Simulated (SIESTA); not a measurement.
# Short convergence ladders for a (110) slab of CdSe (cut from a parent of space group no. 216; 8 atoms in the cell)

```
CELL_PARAMETERS angstrom
      6.08025     0.00000     0.00000
      0.00000     4.29939     0.00000
      0.00000     0.00000    20.44909
ATOMIC_POSITIONS crystal
  Cd 0.00000 0.25000 0.44744
  Cd 0.50000 0.75000 0.34231
  Cd 0.00000 0.25000 0.65769
  Cd 0.50000 0.75000 0.55256
  Se 0.25000 0.25000 0.34231
  Se 0.75000 0.75000 0.44744
  Se 0.25000 0.25000 0.55256
  Se 0.75000 0.75000 0.65769
```

Base method: LDA PW92, numerical atomic orbitals DZP, PseudoDojo LDA standard norm-conserving potentials (rewritten from UPF to PSML) run with SIESTA.

Base settings: XC.functional = LDA; XC.authors = PW92; potentials = PseudoDojo LDA standard; PAO.BasisSize = DZP; PAO.EnergyShift = 0.005 Ry; MeshCutoff = 350 Ry; kgrid.MonkhorstPack = 2 3 1; OccupationFunction = FD; ElectronicTemperature = 10 meV; MaxSCFIterations = 150.

**The vacuum**

The mesh stays at the base's, so the ladder's end is converged at best in this setting alone.

Only quantities that move along the ladder and can be compared are tabulated; forces are left out, as grid noise moves with the cell; the gap is left out on so coarse a mesh.

```csv
vacuum between outermost atoms (Å),free energy less the last step's (meV/atom)
3.0,-141.96
4.0,-35.65
5.0,-3.84
6.0,-0.70
7.0,-0.46
8.0,-0.16
10.0,-0.02
12.0,0.00
14.0,0.00
17.0,0.00
20.0,0.00
25.0,0.00
30.0,0.00
```

Smallest vacuum between outermost atoms (Å) that holds the free energy within 2 meV/atom of the last step, with all finer ones: 6.0; the step before is off by 3.8 meV/atom.

**The k-point mesh**

Only quantities that move along the ladder and can be compared are tabulated.

| kgrid.MonkhorstPack | free energy less the last step's (meV/atom) | largest difference of a force vector from the last step's (eV/Å) |
|---|---|---|
| 1 2 1 | 104.57 | 0.242 |
| 2 2 1 | 97.30 | 0.158 |
| 2 3 1 | 19.73 | 0.040 |
| 3 4 1 | 4.69 | 0.011 |
| 4 5 1 | 1.33 | 0.003 |
| 4 6 1 | 0.46 | 0.001 |
| 5 7 1 | 0.16 | 0.001 |
| 6 8 1 | 0.06 | 0.000 |
| 7 9 1 | 0.03 | 0.000 |
| 8 11 1 | 0.00 | 0.000 |
| 9 12 1 | 0.00 | 0.000 |
| 10 14 1 | 0.00 | 0.000 |

Coarsest kgrid.MonkhorstPack that holds the free energy within 2 meV/atom of the last step, with all finer ones: 4 5 1; the step before is off by 4.7 meV/atom.

Coarsest kgrid.MonkhorstPack that holds the forces within 0.02 eV/Å of the last step, with all finer ones: 3 4 1; the step before is off by 0.040 eV/Å.

On the base run: the starting cell has typed, rounded lattice constants, without a prior relaxation at this level. The slab is cut from that crystal, and its faces are unrelaxed. Its lattice was rescaled by up to half a per cent. Spin polarisation is off, though cut faces can carry moments; a gap of a slab can lie between surface states. Values carry the incompleteness of an atom-centred basis. In the base run, forces exceed 1 eV/Å.

Left out of this page: 1 run of the series outside the window shown, repeating another row's setting, or not comparable.
